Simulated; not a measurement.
**Step by step: energy of configuration A over configuration B**

We look at the energy of configuration A over configuration B. The value is E(A) − E(B).

A: a slab of Cu (fcc, Fm-3m) cut along (111), 22 atoms, hexagonal cell of 5.13 Å (22.8 Å²), symmetry Cm, 9.5 Å thick under 16 Å of vacuum, in-plane vectors held at the crystal's; planes from bottom to top: Cu4 × 5 | CO, its two faces unlike (dipole correction applied); added, foreign or displaced atoms, above the top plane: C bound to 3 Cu at 1.83–1.87 Å; O bound to 3 Cu at 1.89 Å; spin state with PBE: run without spin.

B: a slab of Cu (fcc, Fm-3m) cut along (111), 22 atoms, hexagonal cell of 5.13 Å (22.8 Å²), symmetry P3m1, 11.4 Å thick under 16 Å of vacuum, in-plane vectors held at the crystal's; planes from bottom to top: Cu4 × 5 | C | O; added, foreign or displaced atoms, above the top plane: CO bound through C to 1 Cu at 1.85 Å; spin state with PBE: run without spin.

Method: PAW, neutral cells at 0 K with nuclei at rest, on structures from PBE. The program runs with its PAW set soft_1. Other levels take these structures. The lattices are those relaxed with PBE, so at other levels the solids can be strained, which adds to the spread. Larger cells are relaxed from a start prepared with the learned potential CHGNet till forces fall under 0.03 eV/Å, which some starts already meet. A dispersion term (D3(BJ), or D4 for r2SCAN) was computed beside these levels and is taken off wherever the name lacks it. The d electrons get no Hubbard U. Cell A has symmetry Cm and got no random move, so less symmetric positions, which may lie lower, weren't tried. Cell B has symmetry P3m1 and got no random move, so less symmetric positions, which may lie lower, weren't tried.

Total energies of the cells in eV, at zero smearing width. They compare only within one column; the weights balance every element.

```
cell                        atoms  weight            PBE     PBE+D3(BJ)
--------------------------  -----  ------  -------------  -------------
A: Cu(111) slab with C + O     22      +1  -133313.36966  -133322.88269
B: Cu(111) slab with CO        22      −1  -133317.19829  -133326.60521
```

PBE: (-133313.36966) − (-133317.19829) = 3.829 eV.

PBE+D3(BJ): (-133322.88269) − (-133326.60521) = 3.723 eV.
